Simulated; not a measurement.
**A computed series for LiOsO3: element substitutions**

Base system: LiOsO₃ (space group R3c, No. 161; a cell from a computed database, its experimental status unchecked).

```yaml
crystal:
  lattice:
    - [2.51482, 1.45193, 4.40634]
    - [-2.51482, 1.45193, 4.40634]
    - [0.00000, -2.90386, 4.40634]
  atoms:
    - { symbol: Li, position: [0.71501, 0.71501, 0.71501] }
    - { symbol: Li, position: [0.21501, 0.21501, 0.21501] }
    - { symbol: Os, position: [0.50002, 0.50002, 0.50002] }
    - { symbol: Os, position: [0.00002, 0.00002, 0.00002] }
    - { symbol: O, position: [0.38073, 0.12075, 0.75566] }
    - { symbol: O, position: [0.75566, 0.38073, 0.12075] }
    - { symbol: O, position: [0.12075, 0.75566, 0.38073] }
    - { symbol: O, position: [0.25566, 0.62075, 0.88073] }
    - { symbol: O, position: [0.88073, 0.25566, 0.62075] }
    - { symbol: O, position: [0.62075, 0.88073, 0.25566] }
```

Each row replaces one element on all its sites; cell and atoms are relaxed.

All numbers come from Kohn–Sham DFT with the PBEsol functional, run with PAW and 420 eV plane waves, no spin-orbit coupling.

Candidates:
(a) Li → Ba
(b) Li → B
(c) Os → Pb

For the base:

| Item | Result |
|---|---|
| Volume per atom | 9.65 Å³ |

**Question.** Order them by volume per atom, lowest first.

**Answer.** (b) Li → B (9.13 Å³), (c) Os → Pb (11.88 Å³), (a) Li → Ba (12.66 Å³)

The magnetic state is the one reached from the starting moments; the real material's order can differ, and small cells can't hold many antiferromagnetic ones. Stability against distortions to lower symmetry was not tested. As relaxed here, OsBO3 and LiPbO3 are hypothetical phases, not in the database extracts checked. For BaOsO3 in this form, whether it has been made was not checked. Seeded moments were not kept for the base. No Hubbard U is applied, and correlation can decide whether such a compound is a metal. Spin-polarised in the final run: LiPbO3; the other runs are not. BaOsO3 (to Pm-3m) and OsBO3 (to R-3c) changed shape or symmetry markedly on relaxing and may have left the parent's structure type.
